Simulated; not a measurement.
Point defect O interstitial in zinc-blende GaP

Calculation: PBE, PAW (plane waves to 420 eV). Cell: 64 sites, 2×2×2 repeats of a cell of 8 atoms; final energies on a 2×2×2 shifted mesh. Site at the start: void with 4Ga nearest. Energies of charged states are corrected for periodic images (point charge plus alignment at distant sites). Dielectric constants: PBE linear response of the host. Host gap at this level: 1.57 eV. A cell of this size leaves errors of a few tenths of an eV. PBE underestimates the host's gap, which shifts levels and can delocalise carriers. Spin–orbit coupling is left out. Each state is the lowest found from its start.

Formation energies E_f are given with the Fermi level at the valence-band maximum. Chemical conditions: Ga-rich (Δμ(O) = -3.04 eV, bounded by beta Ga2O3; only phases computed here count, gases as isolated molecules at 0 K); P-rich (Δμ(O) = -2.69 eV, bounded by P2O5 (Pnma); only phases computed here count, gases as isolated molecules at 0 K). Reference phases: O: O2 molecule in a box.

The name describes the start; the neighbours show where the atoms ended.

Charges with a result: +1, 0, −1, −2. Others weren't obtained, and one of them could lie lower, also by skipping a charge.

```
charge         moment (μB)  largest move off a lattice site (Å)  neighbours of the last O atom of the defect at the end (Å)  image correction with alignment (eV)  E_f, Ga-rich (eV)  E_f, P-rich (eV)  above the lowest spin state (eV)
------  ------------------  -----------------------------------  ----------------------------------------------------------  ------------------------------------  -----------------  ----------------  --------------------------------
+1*                    0.9                                 0.32                          Ga 2.06, Ga 2.07, Ga 2.07, Ga 2.08                                     –                  –                 –                              0.00
0*              fractional                                 0.32                          Ga 2.07, Ga 2.07, Ga 2.07, Ga 2.07                                     –                  –                 –                              0.00
0*      not spin-polarised                                 0.32                          Ga 2.07, Ga 2.07, Ga 2.07, Ga 2.08                                     –                  –                 –                              0.01
−1*                    0.9                                 0.32                          Ga 2.06, Ga 2.07, Ga 2.07, Ga 2.11                                     –                  –                 –                              0.00
−2      not spin-polarised                                 0.31                          Ga 2.08, Ga 2.08, Ga 2.08, Ga 2.08                                  0.36               4.87              4.52                              0.00
```

* At this level the carrier isn't localised at the defect: at charge +1 holes occupy the valence band; at charge 0 holes occupy the valence band; at charge −1 holes occupy the valence band. Such a state is shallow or no state of the defect, and this cell gives it no level.

No other site or start that was run ended lower by more than 0.1 eV.

Flagged in the runs: a doubtful potential alignment.
